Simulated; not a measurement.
The reference is ZnGeP₂ in the chalcopyrite structure (space group I-42d, No. 122).

```
ZnGeP2
1.0
   -2.74995     2.74995     5.42237
    2.74995    -2.74995     5.42237
    2.74995     2.74995    -5.42237
Zn Ge P
2 2 4
Direct
  0.00000   0.00000   0.00000
  0.75000   0.25000   0.50000
  0.50000   0.50000   0.00000
  0.25000   0.75000   0.50000
  0.87500   0.87162   0.49662
  0.12838   0.62500   0.00338
  0.37500   0.37838   0.50338
  0.62162   0.12500   0.99662
```

Cartesian axes are those of the cell as printed.

Level of theory: Kohn–Sham DFT with the PBE functional, run with PAW and 420 eV plane waves, no SOC.

Now apply this change: the cell is compressed by 2.25 % along x with no lateral relaxation, atoms relaxed at fixed cell.

**Question.** Predict the stress tensor and what it implies for the stiffness.

**Answer.** Stress of the strained cell less that of the base (GPa, compression positive):
```
   2.78    0.00    0.00
   0.00    1.25    0.00
   0.00    0.00    1.28
```

Then −Δσ_ii/ε with ε = -0.0225 gives secant stiffness values (nonlinear terms included at this strain): C11 ≈ 124 GPa, C12 ≈ 56 GPa and C13 ≈ 57 GPa.

Whether these cells are dynamically stable was not tested.
